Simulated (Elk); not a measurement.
A self-consistent single point of Ge (R-3m, 2 atoms in the cell) with Elk.

Computed with PBE, all-electron FP-LAPW, Elk's shipped species files, default APW+lo basis (Elk 10.2.4).

```xyz
2
Lattice="0.0000 2.8431 2.8431 2.8431 0.0000 2.8431 2.8431 2.8431 0.0000" Properties=species:S:1:pos:R:3 pbc="T T T"
Ge     0.0289     0.0289     0.0289
Ge     1.4216     1.4216     1.4216
```

Reference input (self-consistent single point, DFT, PBE, all-electron FP-LAPW, Elk's shipped species files, default APW+lo basis): xctype = 20; rgkmax = 7; stype = 3; swidth = 0.000367493 Ha; ngridk = 5 5 5; rmtscf = 0.89. This run's input differs from it in these lines:

```diff
@@ -13,6 +13,6 @@
 stype
-  3
+  0
 
 swidth
-  0.000367493
+  0.00183747
 
@@ -34,3 +34,3 @@
 ngridk
-  5 5 5
+  8 8 8
```

Log, with long lists cut:

```
│ Self-consistent loop started │
│ Loop number : 1 │
 total energy                :     -4202.35247780
│ Loop number : 2 │
 total energy                :     -4202.33224809
RMS change in Kohn-Sham potential (target) :   0.1688742893     (  0.1000000000E-05)
Absolute change in total energy (target)   :   0.2022970305E-01 (  0.1000000000E-03)
│ Loop number : 3 │
 total energy                :     -4201.24031183
RMS change in Kohn-Sham potential (target) :   0.1243296591     (  0.1000000000E-05)
Absolute change in total energy (target)   :    1.096993687     (  0.1000000000E-03)
│ Loop number : 4 │
   [... lines left out ...]
Absolute change in total energy (target)   :   0.1310195207E-02 (  0.1000000000E-03)
│ Loop number : 12 │
 total energy                :     -4198.33058599
RMS change in Kohn-Sham potential (target) :   0.1919212211E-06 (  0.1000000000E-05)
Absolute change in total energy (target)   :   0.3087214500E-03 (  0.1000000000E-03)
│ Loop number : 13 │
 total energy                :     -4198.33060330
RMS change in Kohn-Sham potential (target) :   0.5978837871E-07 (  0.1000000000E-05)
Absolute change in total energy (target)   :   0.5987688564E-04 (  0.1000000000E-03)
Convergence targets achieved

│ Loop number : 14 │

Energies :
 Fermi                       :     0.202143131074
 total energy                :     -4198.33060331

Density of states at Fermi energy :    3.771953592
 (states/Hartree/unit cell)

Estimated indirect band gap :   0.7614697935E-02
 from k-point      1 to k-point      5
Estimated direct band gap   :   0.9037960910E-02
 at k-point      1

Charges :
 core                        :    36.00000000
 valence                     :    28.00000000
 interstitial                :    4.176728346
 muffin-tins (core leakage)
  species :    1 (Ge)
   atom    1                 :    29.91163583     (  0.1501078293E-02)
   atom    2                 :    29.91163583     (  0.1501078293E-02)
 total in muffin-tins        :    59.82327165
 total calculated charge     :    63.98616520
 total charge                :    64.00000000
 error                       :   0.1383480413E-01

│ Self-consistent loop stopped │
```

The run converged in 14 iterations. The count includes the last loop, which Elk runs after its targets are met. 

The starting cell has typed, rounded lattice constants, without a prior relaxation at this level. Its lattice was rescaled by up to half a per cent. One atom was moved a little off its site on purpose. Values depend on the basis (sphere radii, cutoffs, local orbitals), which need not be converged. The log's line on a gap gives a spacing of levels on this mesh, which the program prints for metals too.
